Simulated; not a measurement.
Start of a relaxation of Sr(Zr,Ge)O3 alloy cell Sr2ZrGeO6 (perovskite start), prepared with a machine-learned potential:

```xyz
20
Lattice="4.0871 4.1256 -0.0018 -4.0997 4.1380 -0.0046 0.0032 -0.0069 7.8496" Properties=species:S:1:pos:R:3 pbc="T T T"
Sr    -0.0697     0.1109     0.1090
Sr    -0.0255     0.1270     3.7485
Sr    -0.0480     4.2364     0.1296
Sr    -0.0646     4.1608     3.7459
Ge     1.9310     2.2490     1.9271
Zr     2.0661     2.0872     5.8698
Ge    -2.2051     2.2420     1.9590
Zr    -2.0510     2.0877     5.8690
O      2.3640     2.0683     0.1230
O      1.9226     1.9585     3.7676
O     -2.1689     1.9248     0.1270
O     -1.7604     2.0846     3.7679
O     -1.9883     4.0490     1.8672
O     -2.4945     4.1277     5.9107
O      2.0606     4.0734     2.0104
O      2.5185     4.1227     5.8117
O      0.1259     2.0445     1.7174
O      0.0249     2.5067     6.0607
O      0.0741     6.2214     2.1914
O      0.0175     5.7123     5.7162
```

Method: PBE (plane waves to 420 eV, PAW). No spin–orbit coupling. Its k-point mesh 4×4×3, Fermi–Dirac width 0.01 eV.

Held fixed: nothing of the cell; free forces relaxed under 0.03 eV/Å.

Question: What does it relax into, and how much energy is released?

Answer: The energy falls by 0.161 eV, and the end has space group P-1.

```xyz
20
Lattice="4.0138 4.0177 0.0014 -4.0122 4.0161 0.0025 -0.0008 0.0032 7.9523" Properties=species:S:1:pos:R:3 pbc="T T T"
Sr     0.0102     0.0110     0.1405
Sr     0.0182     0.0297     3.8032
Sr     0.0170     4.0533     0.1452
Sr     0.0130     4.0214     3.8024
Ge     2.0211     2.0292     1.9724
Zr     2.0206     2.0309     5.9486
Ge    -1.9918     2.0284     1.9731
Zr    -1.9923     2.0301     5.9492
O      2.1091     2.0465     0.1110
O      1.9329     2.0122     3.8338
O     -2.0773     2.0011     0.1117
O     -1.9068     2.0560     3.8344
O     -1.9176     4.0370     1.9498
O     -2.4980     4.0387     5.9696
O      1.9473     4.0378     1.9976
O      2.5271     4.0393     5.9301
O      0.0145     1.9557     1.8794
O      0.0140     2.5362     6.0233
O      0.0152     6.1191     2.0680
O      0.0150     5.5419     5.8763
```
